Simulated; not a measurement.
## (Ru,Os)Si: OsRuSi$_{2}$

A 16-atom cell of (Ru,Os)Si started in the FeSi (B20) type structure, site fractions Ru 0.500, Os 0.500, short-range order -0.33 in the first shell of the mixed sites (0 is random, a negative value favours unlike neighbours), space group P2_1 at the end.

The mixing enthalpy is taken against the end members in the FeSi (B20) type type (which need not be the stable form of RuSi and OsSi), relaxed in the same cell and mesh.

Method: PBE (plane waves to 420 eV, PAW). Spin–orbit coupling is left out; the runs are not spin-polarised. Its k-point mesh 7×6×6, Fermi–Dirac width 0.05 eV.

| Quantity | Result |
|---|---|
| volume per atom | 13.49 Å³ |
| Ru–Si bonds | 2.558 Å on average, from 2.383 to 2.762 (28) |
| Os–Si bonds | 2.563 Å on average, from 2.396 to 2.755 (28) |
| mixing enthalpy per site of the mixed sublattice | -14 meV |
| departure of the mean lattice parameter from Vegard's line | under 0.15 %, inside the noise of the relaxations |

```xyz
16
Lattice="4.7676 0.0000 4.7725 0.0089 4.7606 4.7636 0.0089 -4.7606 4.7636" Properties=species:S:1:pos:R:3 pbc="T T T"
Ru     4.1690    -1.7790     6.5504
Ru     4.1779    -1.7790    11.3140
Os     2.9971    -2.9821     8.9283
Os     2.9971     1.7784     8.9283
Os     1.7927    -0.6019     7.7530
Os     1.7838    -0.6019     2.9895
Ru     0.6119    -4.1593     5.3674
Ru     0.6119     0.6012     5.3674
Si     0.7684     1.6035     3.1598
Si     0.7773     1.6035     7.9233
Si     1.6015    -1.6029     5.5488
Si     1.6015     3.1577     5.5488
Si     3.1883     0.7774    11.1325
Si     3.1794     0.7774     6.3690
Si     4.0125    -0.7768     8.7580
Si     4.0125     3.9838     8.7580
```
